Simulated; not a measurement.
Mo interstitial in MoP (P-6m2). Computed with PBE, PAW (plane waves to 420 eV).

Input file:

Input:
```yaml
crystal:
  lattice:
    - [9.72167358, 0.0, 0.0]
    - [0.0, 11.22562172, 0.0]
    - [0.0, 0.0, 9.58711581]
  atoms:
    - { symbol: Mo, position: [0.0, 0.0, 0.0] }
    - { symbol: Mo, position: [0.1666666667, 0.25, 0.0] }
    - { symbol: P, position: [0.0, 0.16666665, 0.1666666667] }
    - { symbol: P, position: [0.1666666667, 0.41666665, 0.1666666667] }
    - { symbol: Mo, position: [0.0, 0.0, 0.3333333333] }
    - { symbol: Mo, position: [0.1666666667, 0.25, 0.3333333333] }
    - { symbol: P, position: [0.0, 0.16666665, 0.5] }
    - { symbol: P, position: [0.1666666667, 0.41666665, 0.5] }
    - { symbol: Mo, position: [0.0, 0.0, 0.6666666667] }
    - { symbol: Mo, position: [0.1666666667, 0.25, 0.6666666667] }
    - { symbol: P, position: [0.0, 0.16666665, 0.8333333333] }
    - { symbol: P, position: [0.1666666667, 0.41666665, 0.8333333333] }
    - { symbol: Mo, position: [0.0, 0.5, 0.0] }
    - { symbol: Mo, position: [0.1666666667, 0.75, 0.0] }
    - { symbol: P, position: [0.0, 0.66666665, 0.1666666667] }
    - { symbol: P, position: [0.1666666667, 0.91666665, 0.1666666667] }
    - { symbol: Mo, position: [0.0, 0.5, 0.3333333333] }
    - { symbol: Mo, position: [0.1666666667, 0.75, 0.3333333333] }
    - { symbol: P, position: [0.0, 0.66666665, 0.5] }
    - { symbol: P, position: [0.1666666667, 0.91666665, 0.5] }
    - { symbol: Mo, position: [0.0, 0.5, 0.6666666667] }
    - { symbol: Mo, position: [0.1666666667, 0.75, 0.6666666667] }
    - { symbol: P, position: [0.0, 0.66666665, 0.8333333333] }
    - { symbol: P, position: [0.1666666667, 0.91666665, 0.8333333333] }
    - { symbol: Mo, position: [0.3333333333, 0.0, 0.0] }
    - { symbol: Mo, position: [0.5, 0.25, 0.0] }
    - { symbol: P, position: [0.3333333333, 0.16666665, 0.1666666667] }
    - { symbol: P, position: [0.5, 0.41666665, 0.1666666667] }
    - { symbol: Mo, position: [0.3333333333, 0.0, 0.3333333333] }
    - { symbol: Mo, position: [0.5, 0.25, 0.3333333333] }
    - { symbol: P, position: [0.3333333333, 0.16666665, 0.5] }
    - { symbol: P, position: [0.5, 0.41666665, 0.5] }
    - { symbol: Mo, position: [0.3333333333, 0.0, 0.6666666667] }
    - { symbol: Mo, position: [0.5, 0.25, 0.6666666667] }
    - { symbol: P, position: [0.3333333333, 0.16666665, 0.8333333333] }
    - { symbol: P, position: [0.5, 0.41666665, 0.8333333333] }
    - { symbol: Mo, position: [0.3333333333, 0.5, 0.0] }
    - { symbol: Mo, position: [0.5, 0.75, 0.0] }
    - { symbol: P, position: [0.3333333333, 0.66666665, 0.1666666667] }
    - { symbol: P, position: [0.5, 0.91666665, 0.1666666667] }
    - { symbol: Mo, position: [0.3333333333, 0.5, 0.3333333333] }
    - { symbol: Mo, position: [0.5, 0.75, 0.3333333333] }
    - { symbol: P, position: [0.3333333333, 0.66666665, 0.5] }
    - { symbol: P, position: [0.5, 0.91666665, 0.5] }
    - { symbol: Mo, position: [0.3333333333, 0.5, 0.6666666667] }
    - { symbol: Mo, position: [0.5, 0.75, 0.6666666667] }
    - { symbol: P, position: [0.3333333333, 0.66666665, 0.8333333333] }
    - { symbol: P, position: [0.5, 0.91666665, 0.8333333333] }
    - { symbol: Mo, position: [0.6666666667, 0.0, 0.0] }
    - { symbol: Mo, position: [0.8333333333, 0.25, 0.0] }
    - { symbol: P, position: [0.6666666667, 0.16666665, 0.1666666667] }
    - { symbol: P, position: [0.8333333333, 0.41666665, 0.1666666667] }
    - { symbol: Mo, position: [0.6666666667, 0.0, 0.3333333333] }
    - { symbol: Mo, position: [0.8333333333, 0.25, 0.3333333333] }
    - { symbol: P, position: [0.6666666667, 0.16666665, 0.5] }
    - { symbol: P, position: [0.8333333333, 0.41666665, 0.5] }
    - { symbol: Mo, position: [0.6666666667, 0.0, 0.6666666667] }
    - { symbol: Mo, position: [0.8333333333, 0.25, 0.6666666667] }
    - { symbol: P, position: [0.6666666667, 0.16666665, 0.8333333333] }
    - { symbol: P, position: [0.8333333333, 0.41666665, 0.8333333333] }
    - { symbol: Mo, position: [0.6666666667, 0.5, 0.0] }
    - { symbol: Mo, position: [0.8333333333, 0.75, 0.0] }
    - { symbol: P, position: [0.6666666667, 0.66666665, 0.1666666667] }
    - { symbol: P, position: [0.8333333333, 0.91666665, 0.1666666667] }
    - { symbol: Mo, position: [0.6666666667, 0.5, 0.3333333333] }
    - { symbol: Mo, position: [0.8333333333, 0.75, 0.3333333333] }
    - { symbol: P, position: [0.6666666667, 0.66666665, 0.5] }
    - { symbol: P, position: [0.8333333333, 0.91666665, 0.5] }
    - { symbol: Mo, position: [0.6666666667, 0.5, 0.6666666667] }
    - { symbol: Mo, position: [0.8333333333, 0.75, 0.6666666667] }
    - { symbol: P, position: [0.6666666667, 0.66666665, 0.8333333333] }
    - { symbol: P, position: [0.8333333333, 0.91666665, 0.8333333333] }
    - { symbol: Mo, position: [0.0, 0.333333, 0.218267] }
  host:
    repeats: [3, 2, 3]
    atoms:
      - { symbol: Mo, position: [0.0, 0.0, 0.0] }
      - { symbol: Mo, position: [0.5, 0.5, 0.0] }
      - { symbol: P, position: [0.0, 0.3333333, 0.5] }
      - { symbol: P, position: [0.5, 0.8333333, 0.5] }
basis:
  ecutwfc: 420
  ecutrho_ratio: 4
  xc_grid: 2
kpoints:
  mp_grid: { grid: [4, 3, 4], shift: [0.5, 0.0, 0.5] }
hamiltonian:
  xc: pbe
  dispersion: none
  pseudopotentials: { kind: paw }
scf:
  n_extra_bands: 79
  occupations: { method: fermi_dirac, width: 0.05 }
relax:
  f_tol: 0.02
  max_steps: 90
checkpoint:
  write: qp0m0.run
  write_every: 1000
output:
  forces: true
```

Program output, shortened and rounded:

```
Relaxation: its limit of steps is 90 (relax.max_steps)
WARN dft: RAYON_NUM_THREADS=8 ignored (pool sized by the plan → 8); use --threads N
Pseudopotentials: kind: paw
Pseudopotential: Mo, paw, valence charge 14
Pseudopotential: P, paw, valence charge 5
Functional definition: PBE
Crystal: 73 atoms, lattice volume = 1046.259 Å³
Basis set: ecut = 420 eV, 20437 PW (Γ), exchange–correlation on 144×160×144 points (8 copies of the dense FFT grid, shifted against one another)
Bands: 428, of which v1, the nominal top of the filled ones, is band 349 counted from 1 (348 counted from 0)
Symmetry: 2 space group operations
Space group: Pm (ITA 6), of the structure as read, at distance tolerance 1.0e-4 Å
k-points: 12 of 48 (time reversal used)
Initial density: superposition of atomic densities (neutral atoms: chi_scale 0, normalization atom), corrected by the library's trained network
Initial wavefunctions: pseudopotential atomic-orbital guess
Eigensolver: davidson
Functional: x = pbe(κ = 0.804, μ = 0.219515), c = pbe(β = 0.066725)
SCF iter   1: F=—  HF=-210610.425354 eV  |F-HF|=—  |Δ(HF+E_count)|=         —  Δρ=7.96e-3  dr2=5.48e-1  ethr=1.77e-3  ⟨swp⟩=6.1  Hψ=19756  notcnv=0  defer=79
all-band conjugate gradients solve this SCF's bands
preconditioner: auto → Kerker (q_TF=auto, 2.550 Å⁻¹)
SCF iter   2: F=—  HF=-210610.454359 eV  |F-HF|=—  |Δ(HF+E_count)|=   2.90e-2  Δρ=4.51e-3  dr2=1.92e-1  ethr=7.85e-5  ⟨swp⟩=1.1  Hψ=5931  notcnv=0  defer=210
SCF iter   3: F=—  HF=-210610.466741 eV  |F-HF|=—  |Δ(HF+E_count)|=   1.24e-2  Δρ=4.87e-4  dr2=8.11e-3  ethr=2.75e-5  ⟨swp⟩=2.2  Hψ=8504  notcnv=0  defer=210
SCF iter   4: F=—  HF=-210610.466217 eV  |F-HF|=—  |Δ(HF+E_count)|=   5.24e-4  Δρ=1.44e-4  dr2=1.22e-3  ethr=1.16e-6  ⟨swp⟩=2.2  Hψ=7185  notcnv=0  defer=210
SCF iter   5: F=—  HF=-210610.466110 eV  |F-HF|=—  |Δ(HF+E_count)|=   1.07e-4  Δρ=5.22e-5  dr2=1.24e-4  ethr=1.75e-7  ⟨swp⟩=1.3  Hψ=5681  notcnv=0  defer=356
SCF iter   6: F=-210610.466100 eV  HF=-210610.466103 eV  |F-HF|=3.82e-6  |Δ(HF+E_count)|=   6.89e-6  Δρ=1.17e-5  dr2=5.06e-6  ethr=1.43e-9  ⟨swp⟩=2.9  Hψ=16282  notcnv=0
SCF 1 converged in 6 iterations: F = -210610.466100 eV  dr2 = 5.06e-6
relax step   1: F+E_penalty+E_count = -210610.46609954 eV  Δ(F+E_penalty+E_count) = +0.000e0 eV  Δτ_max = 0.0000 Å  (6 SCF iters, dr2 threshold 1.00e-5 eV, accepted)
relax step   2: F+E_penalty+E_count = -210617.89030053 eV  Δ(F+E_penalty+E_count) = -7.424e0 eV  Δτ_max = 0.1949 Å  (6 SCF iters, dr2 threshold 1.00e-4 eV, accepted)
relax step   3: F+E_penalty+E_count = -210619.02645054 eV  Δ(F+E_penalty+E_count) = -1.136e0 eV  Δτ_max = 0.1156 Å  (6 SCF iters, dr2 threshold 1.00e-4 eV, accepted)
relax step   4: F+E_penalty+E_count = -210619.12800533 eV  Δ(F+E_penalty+E_count) = -1.016e-1 eV  Δτ_max = 0.0288 Å  (6 SCF iters, dr2 threshold 2.43e-5 eV, accepted)
relax step   5: F+E_penalty+E_count = -210619.14554033 eV  Δ(F+E_penalty+E_count) = -1.753e-2 eV  Δτ_max = 0.2000 Å  (6 SCF iters, dr2 threshold 1.49e-5 eV, accepted)
relax step   6: F+E_penalty+E_count = -210619.19040480 eV  Δ(F+E_penalty+E_count) = -4.486e-2 eV  Δτ_max = 0.0763 Å  (6 SCF iters, dr2 threshold 1.69e-5 eV, accepted)
relax step   7: F+E_penalty+E_count = -210619.19436824 eV  Δ(F+E_penalty+E_count) = -3.963e-3 eV  Δτ_max = 0.0289 Å  (6 SCF iters, dr2 threshold 2.05e-6 eV, accepted)
relax step   8: F+E_penalty+E_count = -210619.19494891 eV  Δ(F+E_penalty+E_count) = -5.807e-4 eV  Δτ_max = 0.0034 Å  (6 SCF iters, dr2 threshold 5.17e-7 eV, accepted)
relax step   9: F+E_penalty+E_count = -210619.19506205 eV  Δ(F+E_penalty+E_count) = -1.131e-4 eV  Δτ_max = 0.0096 Å  (6 SCF iters, accepted)
relax step  10: F+E_penalty+E_count = -210619.19512493 eV  Δ(F+E_penalty+E_count) = -6.288e-5 eV  Δτ_max = 0.0031 Å  (6 SCF iters, accepted)
the relaxation is at rest under the 2 symmetry operations that the run kept from its start: a minimum is not shown …
SCF converged after 6 iterations
Free energy (F): -210619.195125 eV
Harris-Foulkes:  -210619.195125 eV  (|F-HF|=6.98e-10)
Internal energy: -210618.954110 eV  (E = F + TS)
E sigma→0 (E₀):  -210619.074617 eV
Entropy (-TS):   -0.241015 eV (-3.302 meV/atom)
Fermi energy:    17.398150 eV
--- Per-component energies (eV) ---
  E_band       = -2278.055155
  E_kinetic    = 19095.557856
  E_local      = -38196.642377  (includes V_loc(G=0)·N_el)
  E_nonlocal   = 6499.109396
  E_hartree    = 13364.438345
  E_xc         = -9100.427207
  E_vxc        = -10793.973635  (∫ρ·V_xc dr)
  E_paw        = -138955.659005  (= ΣΔE_a)
  E_vpaw       = -5610.984389  (= ΣTr[D̂ρ^β])
  E_aug_tail   = 0.001892  (compensation charges beyond the density's cutoff)
  E_ewald      = -63325.333009
  E_smearing   = -0.241015  (= −TS)
  E_closure    = -0.000000  (closes the sum)
  Σ components = -210619.195125   (vs F -210619.195125, Δ=0.00e0)
  [band-id]    e_kinetic+e_local+e_nonlocal+2·e_hartree+e_vxc+e_vpaw+e_augmentation_tail = -2278.054567   (vs E_band -2278.055155, Δ=5.88e-4)
--- Band table ---
  band table: none
--- Relaxed structure (10 steps of the walk, 10 accepted, 0 SCFs on fresh bases) ---
  F+E_penalty+E_count = -210619.19512493 eV 
  atoms:
    - { symbol: Mo, position: [7.16123e-20, -0.006824, -0.003108] }
    - { symbol: Mo, position: [0.168334, 0.249165, 0.001641] }
    - { symbol: P, position: [7.16123e-20, 0.144317, 0.162295] }
    - { symbol: P, position: [0.189434, 0.429555, 0.157978] }
    - { symbol: Mo, position: [7.16123e-20, -0.006614, 0.334467] }
    - { symbol: Mo, position: [0.193061, 0.234079, 0.341074] }
    - { symbol: P, position: [7.16123e-20, 0.166954, 0.492508] }
    - { symbol: P, position: [0.163992, 0.415171, 0.490602] }
    - { symbol: Mo, position: [7.16123e-20, 0.000620, 0.666302] }
    - { symbol: Mo, position: [0.165938, 0.249824, 0.666531] }
    - { symbol: P, position: [7.16123e-20, 0.166749, 0.833218] }
    - { symbol: P, position: [0.166171, 0.416686, 0.832327] }
    - { symbol: Mo, position: [7.16123e-20, 0.503636, 0.000756] }
    - { symbol: Mo, position: [0.168520, 0.751119, -0.001884] }
    - { symbol: P, position: [7.16123e-20, 0.677712, 0.162517] }
    - { symbol: P, position: [0.170087, 0.915472, 0.166241] }
    - { symbol: Mo, position: [7.16123e-20, 0.529686, 0.341685] }
    - { symbol: Mo, position: [0.169187, 0.753537, 0.334413] }
    - { symbol: P, position: [7.16123e-20, 0.678658, 0.510693] }
    - { symbol: P, position: [0.169033, 0.918275, 0.502129] }
    - { symbol: Mo, position: [7.16123e-20, 0.500141, 0.665824] }
    - { symbol: Mo, position: [0.168976, 0.752903, 0.668451] }
    - { symbol: P, position: [7.16123e-20, 0.667542, 0.831802] }
    - { symbol: P, position: [0.166763, 0.917171, 0.832244] }
    - { symbol: Mo, position: [0.334153, -0.002047, -0.000981] }
    - { symbol: Mo, position: [0.5, 0.251344, -0.002824] }
    - { symbol: P, position: [0.341756, 0.161866, 0.161687] }
    - { symbol: P, position: [0.5, 0.415627, 0.165718] }
    - { symbol: Mo, position: [0.337536, -0.002364, 0.334386] }
    - { symbol: Mo, position: [0.5, 0.248803, 0.334908] }
    - { symbol: P, position: [0.342303, 0.160545, 0.511048] }
    - { symbol: P, position: [0.5, 0.415081, 0.503105] }
    - { symbol: Mo, position: [0.335306, -0.003106, 0.669652] }
    - { symbol: Mo, position: [0.5, 0.249670, 0.670760] }
    - { symbol: P, position: [0.331929, 0.165620, 0.833662] }
    - { symbol: P, position: [0.5, 0.417865, 0.827415] }
    - { symbol: Mo, position: [0.340893, 0.504178, -0.005768] }
    - { symbol: Mo, position: [0.5, 0.748664, -0.001008] }
    - { symbol: P, position: [0.334447, 0.669128, 0.166446] }
    - { symbol: P, position: [0.5, 0.913965, 0.165772] }
    - { symbol: Mo, position: [0.338767, 0.502524, 0.333758] }
    - { symbol: Mo, position: [0.5, 0.748664, 0.333947] }
    - { symbol: P, position: [0.332930, 0.667376, 0.501569] }
    - { symbol: P, position: [0.5, 0.913817, 0.501065] }
    - { symbol: Mo, position: [0.331921, 0.499795, 0.664472] }
    - { symbol: Mo, position: [0.5, 0.749868, 0.666520] }
    - { symbol: P, position: [0.333986, 0.667292, 0.829777] }
    - { symbol: P, position: [0.5, 0.914194, 0.835085] }
    - { symbol: Mo, position: [0.665847, -0.002047, -0.000981] }
    - { symbol: Mo, position: [0.831666, 0.249165, 0.001641] }
    - { symbol: P, position: [0.658244, 0.161866, 0.161687] }
    - { symbol: P, position: [0.810566, 0.429555, 0.157978] }
    - { symbol: Mo, position: [0.662464, -0.002364, 0.334386] }
    - { symbol: Mo, position: [0.806939, 0.234079, 0.341074] }
    - { symbol: P, position: [0.657697, 0.160545, 0.511048] }
    - { symbol: P, position: [0.836008, 0.415171, 0.490602] }
    - { symbol: Mo, position: [0.664694, -0.003106, 0.669652] }
    - { symbol: Mo, position: [0.834062, 0.249824, 0.666531] }
    - { symbol: P, position: [0.668071, 0.165620, 0.833662] }
    - { symbol: P, position: [0.833829, 0.416686, 0.832327] }
    - { symbol: Mo, position: [0.659107, 0.504178, -0.005768] }
    - { symbol: Mo, position: [0.831480, 0.751119, -0.001884] }
    - { symbol: P, position: [0.665553, 0.669128, 0.166446] }
    - { symbol: P, position: [0.829913, 0.915472, 0.166241] }
    - { symbol: Mo, position: [0.661233, 0.502524, 0.333758] }
    - { symbol: Mo, position: [0.830813, 0.753537, 0.334413] }
    - { symbol: P, position: [0.667070, 0.667376, 0.501569] }
    - { symbol: P, position: [0.830967, 0.918275, 0.502129] }
    - { symbol: Mo, position: [0.668079, 0.499795, 0.664472] }
    - { symbol: Mo, position: [0.831024, 0.752903, 0.668451] }
    - { symbol: P, position: [0.666014, 0.667292, 0.829777] }
    - { symbol: P, position: [0.833237, 0.917171, 0.832244] }
    - { symbol: Mo, position: [7.16123e-20, 0.335668, 0.235937] }
```
